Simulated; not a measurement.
Worked example: self-consistent single point of TiO2 (P1, 6 atoms in the cell) in the unnamed code.

Method: HSE06, PAW files made with PBE (plane waves; the unnamed code).

```xyz
6
Lattice="4.5998 0.0000 0.0000 0.0000 4.5998 0.0000 0.0000 0.0000 2.9592" Properties=species:S:1:pos:R:3 pbc="T T T"
Ti     2.3938     2.4928    -0.0312
Ti     0.0108     0.0160     1.5094
O      3.2109     3.1432     1.4826
O      1.3372     1.3156     1.3638
O      3.7224     0.8045     0.0998
O      0.8245     3.7274     0.0145
```

Reference input (self-consistent single point, DFT, HSE06, plane waves, PAW files made with PBE): basis.ecutwfc = 420 eV; kpoints.mp_grid.grid = 3 3 5; hamiltonian.xc = hse06; hamiltonian.pseudopotentials = {kind: paw} (an earlier, softer set of the program's PAW files); scf.occupations.method = fixed. This run's input differs from it in these lines:

```diff
@@ -21,2 +21,3 @@
   occupations: { method: fixed }
+  exx: { singularity: regularized }
 output:
```

Log, with long lists cut:

```
   [... inner SCF lines left out ...]
SCF 1 stopped early in 9 iterations: F = -7276.452620 eV  dr2 = 2.78e-5
Functional: x = pbe(κ = 0.804, μ = 0.2195149727645171) + 0.25 (exact − pbe) at short range (hse, ω = 0.20786987370883472 Å⁻¹), c = pbe(β = 0.06672455060314922); HSE06 as pw.x's `hse` composes it (authors' and Libxc's form: `xc: wpbeh`)
Exchange kernel: α = 0.2500, screened, ω = 0.2079 Å⁻¹, Gygi–Baldereschi correction, v(0) = 1046.1755 eV·Å³, q-mesh 3×3×5, nearest image of the exchange supercell L = 13.80 Å, pair-density grid 24×24×15, without the augmentation charges, whose [...]
   [... lines left out ...]
hybrid outer 2: dexx = +4.379e-6 eV, tail = 6.84e-8 eV, Δε = 4.23e-3 eV (about 9.75e-5 eV left of the loop's levels), ΔF = 2.58e-2 eV/Å (tail 2.67e-3)
Exchange kernel: α = 0.2500, screened, ω = 0.2079 Å⁻¹, Gygi–Baldereschi correction, v(0) = 1046.1755 eV·Å³, q-mesh 3×3×5, nearest image of the exchange supercell L = 13.80 Å, pair-density grid 24×24×15, without the augmentation charges, whose [...]
SCF 4 converged in 2 iterations: F = -7274.932582 eV  dr2 = 8.87e-10
hybrid outer 3: dexx = +5.883e-9 eV, tail = 2.27e-9 eV, Δε = 3.10e-4 eV (about 5.97e-5 eV left of the loop's levels), ΔF = 2.10e-4 eV/Å (tail 5.08e-4)
hybrid SCF converged: 3 outer / 16 inner (+9 warm-up), last move |dexx| = 5.88e-9 eV, tail = 2.27e-9 eV
Stability not checked (fock_operator)
Free energy (F): -7274.932582 eV
Frozen-core exchange: fock
Internal energy: -7274.932582 eV  (E = F + TS)
E sigma→0 (E₀):  -7274.932582 eV
Fermi energy:    8.541825 eV
--- Forces (eV/Å), atoms counted from 1 ---
  atom   1  Ti    -3.20540235    -3.43320048     0.90013519
  atom   2  Ti     1.31843618     2.36311721     0.10395710
  atom   3  O      0.10706910     0.21592745    -0.48645537
  atom   4  O      1.44116100     1.74382120     0.70385362
  atom   5  O     -1.82822714     1.41530930    -1.28112106
  atom   6  O      2.16688982    -2.30497782     0.05963112
--- Stress (GPa, compression-positive) ---
        1.315423       0.890404       1.713800
        0.890404      -0.632041      -1.525665
        1.713800      -1.525666      10.535336
  P = ⅓ Tr σ = 3.7396 GPa (37.396 kbar)
  The stress holds the Pulay correction. Without it, at fixed plane waves, as pw.x and ABINIT print it: P = 3.4149 GPa
```

The run converged, with 25 iterations in all over 4 SCF loops. Against the reference run the pressure hardly changes (3.75 to 3.74 GPa), the largest force moves little (4.783 to 4.782 eV/Å) and the gap on the mesh stays at 3.037 eV.

The starting cell comes from a database of computed structures (which also holds hypothetical and non-ambient phases and stackings), without a prior relaxation at this level. Its atoms were displaced at random from the sites of space group no. 136. The pressure of about 4 GPa belongs to this displaced geometry and doesn't by itself show that the undisplaced crystal's cell is away from its equilibrium volume. Forces in this geometry exceed 1 eV/Å. The unnamed code's pressure includes its estimate of the finite-basis (Pulay) stress.

Cost on one core of a shared machine: roughly 3 min.

Keys are those of the unnamed code.
